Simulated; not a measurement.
Antifluorite Na2O was calculated with PBE-D4 (plane waves, PAW).

Numerical settings: plane-wave cutoff 520 eV, 10×10×10 k mesh, Fermi–Dirac smearing 0.01 eV, scalar-relativistic PAW data made under PBE.

Equation-of-state points:

```tsv
V (Å³/atom)	E − E_lowest (meV/atom)
13.486	8.37
13.773	3.59
14.060	0.86
14.347	0.00
14.634	0.80
14.921	3.11
15.208	6.76
```

Q: What bulk modulus B0 and pressure derivative B′ does a third-order Birch–Murnaghan fit give?

A: V0 = 14.347 Å³/atom, B0 = 46.5 GPa, B′ = 4.3 (fit to the energies at full precision).

Measured, for comparison: equilibrium volume per atom 14.25 Å³/atom (room temperature, no zero-point or thermal correction; as tabulated in Shukla et al. (1998), arXiv:cond-mat/9803380). Computed (rounded) less measured: equilibrium volume per atom +0.7 %.

The computed numbers hold no vibrational or temperature effects.
